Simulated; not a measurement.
**A computed series for ZrS2: response to strain**

The reference is ZrS₂ in the CdI2 type structure (space group P-3m1, No. 164; layered, stacked along the Cartesian z axis).

```xyz
3
Lattice="3.6348 0.0000 0.0000 -1.8174 3.1479 0.0000 0.0000 0.0000 5.7196" Properties=species:S:1:pos:R:3 pbc="T T T"
Zr     0.0000     0.0000     0.0000
S      0.0000     2.0986     1.4604
S      1.8174     1.0493     4.2592
```

Cartesian axes are those of the cell as printed.

Strains are applied to the cell and any free atomic positions relax; under biaxial strain the out-of-plane vector relaxes too.

Calculations: plane-wave PAW DFT at the PBE-D3(BJ) level (unnamed code 420 eV), no SOC.

Notes on the quantities. in-plane stress: mean in-plane stress (compression positive).

```csv
variant,band gap,out-of-plane strain,smallest direct gap,in-plane stress
base,0.66 eV,–,1.41 eV,–
"biaxial strain −3.00 %, plane normal [001], relaxed out of plane",0.45 eV,+1.03 %,1.28 eV,+5.4 GPa
"biaxial strain −2.50 %, plane normal [001], relaxed out of plane",0.50 eV,+0.88 %,1.34 eV,+4.4 GPa
"biaxial strain −0.50 %, plane normal [001], relaxed out of plane",0.63 eV,+0.19 %,1.44 eV,+0.8 GPa
"biaxial strain +0.50 %, plane normal [001], relaxed out of plane",0.69 eV,-0.19 %,1.38 eV,-0.8 GPa
"biaxial strain +1.00 %, plane normal [001], relaxed out of plane",0.72 eV,-0.39 %,1.35 eV,-1.5 GPa
"biaxial strain +1.50 %, plane normal [001], relaxed out of plane",0.74 eV,-0.61 %,1.32 eV,-2.3 GPa
"biaxial strain +2.00 %, plane normal [001], relaxed out of plane",0.77 eV,-0.83 %,1.28 eV,-3.0 GPa
"biaxial strain +2.50 %, plane normal [001], relaxed out of plane",[?],[?],[?],[?]
"biaxial strain +3.00 %, plane normal [001], relaxed out of plane",0.82 eV,-1.29 %,1.23 eV,-4.3 GPa
```

Task: Fill in the withheld entries from the trend.

Result: 
- biaxial strain +2.50 %, plane normal [001], relaxed out of plane, band gap: 0.80 eV
- biaxial strain +2.50 %, plane normal [001], relaxed out of plane, out-of-plane strain: -1.05 %
- biaxial strain +2.50 %, plane normal [001], relaxed out of plane, smallest direct gap: 1.26 eV
- biaxial strain +2.50 %, plane normal [001], relaxed out of plane, in-plane stress: -3.6 GPa

No phonon test of stability was made.
